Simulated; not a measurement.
Ligand and proton exchange on Si surfaces

Thin periodic slabs, each step in the surface cell of its own model. All values below come from PBE-D3(BJ) (plane waves to 420 eV, PAW). Barriers come from a climbing-image nudged elastic band between relaxed ends, or a saddle search from its top (force threshold 0.05 eV/Å), without zero-point or thermal terms. Cells are small and meshes coarse, so shifts of a tenth of an eV or more with better settings are possible. Spin is allowed only where an open shell was expected (on metallic slabs mostly not); no spin-orbit coupling or Hubbard U; saddle order mostly unchecked; each end was relaxed from one prepared geometry.

| step | reaction energy (eV) | barrier (eV) |
|---|---|---|
| Si(100)-2x1:H with one OH: ZrCl4 exchanges a ligand with a surface O-H group and HCl forms | 0.43 | 0.55 |
| Si(111):H with two OH: H2O attacks the fragment of TMA (twice exchanged) and alkane forms, starting from the surface left by an earlier step (the surface fragment of TMA exchanges a second ligand with a neighbouring O-H group), after CH4 has left | -0.31 | 0.89 |
| Si(100)-2x1:H with two OH: DMZ, bound to one O-H group, takes the H of a neighbouring group, which it binds too | -0.85 | 0.62 |
| Si(100)-2x1:H: the surface fragment of SiH2Cl2 exchanges a second ligand with a neighbouring Si-H group, starting from the surface left by an earlier step (SiH2Cl2 exchanges a ligand with a surface Si-H group and HCl forms), after HCl has left | 1.72 | 2.32 |
| Si(100)-2x1:H with two OH: the surface fragment of SiCl4 exchanges a second ligand with a neighbouring O-H group, starting from the surface left by an earlier step (SiCl4 exchanges a ligand with a surface O-H group and HCl forms), after HCl has left | 0.29 | 1.28 |
| Si(111):Br: BCl3 swaps its Cl for the surface Br | 0.07 | ? |

Task: Fit a straight line of barrier against reaction energy to the complete rows, predict the missing barrier, and say how far such a line can be trusted here.

Result: Means: reaction energy 0.256, barrier 1.132 eV. Sum of products of deviations 2.346, sum of squared deviations of the reaction energy 3.718, so slope = 0.63 and intercept = 0.97 eV; the rows scatter about the line by 0.35 eV (root mean square). Prediction: 0.63 x (0.07) + 0.97 = 1.01 eV. The computed barrier is 2.34 eV, a miss of 1.33 eV, more than the scatter of the fit. The line accounts for 71 % of the variance of the fitted barriers.

Here TMA is trimethylaluminium monomer, Al(CH3)3; DMZ is dimethylzinc.
